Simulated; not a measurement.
ZnSe (model structure, within 0.1 Å of P6₃/mmc, No. 194, 8 atoms in the cell)

Method: PBE-D3(BJ) (plane waves, PAW).

Settings: plane-wave cutoff 500 eV, 8×12×6 k mesh (along the axes of the cell as run), Fermi–Dirac smearing 0.05 eV, scalar-relativistic PAW data made under PBE.

Cell (relaxed at this level):

```yaml
crystal:
  lattice:
    - [6.09905, 0.00000, 0.00000]
    - [0.00000, 3.75700, 0.00000]
    - [0.00000, 0.00000, 6.51567]
  atoms:
    - { symbol: Zn, position: [0.50004, 0.25000, 0.74998] }
    - { symbol: Zn, position: [0.00004, 0.25000, 0.75002] }
    - { symbol: Zn, position: [0.49996, 0.75000, 0.25002] }
    - { symbol: Zn, position: [0.99996, 0.75000, 0.24998] }
    - { symbol: Se, position: [0.74999, 0.25000, 0.08337] }
    - { symbol: Se, position: [0.24999, 0.25000, 0.41663] }
    - { symbol: Se, position: [0.25001, 0.75000, 0.91663] }
    - { symbol: Se, position: [0.75001, 0.75000, 0.58337] }
```

```json
{
 "band_gap": "zero (no gap)"
}
```

Spin–orbit coupling is not included.

Computed values are for the static lattice.

Cost on a shared machine: about 8 core-minutes (a rough figure).

A model structure was made by putting elements into a prototype or built by hand; it is no filed structure, need not be a known phase, and can be a saddle point held by its symmetry.

The program is a code for electronic structure.
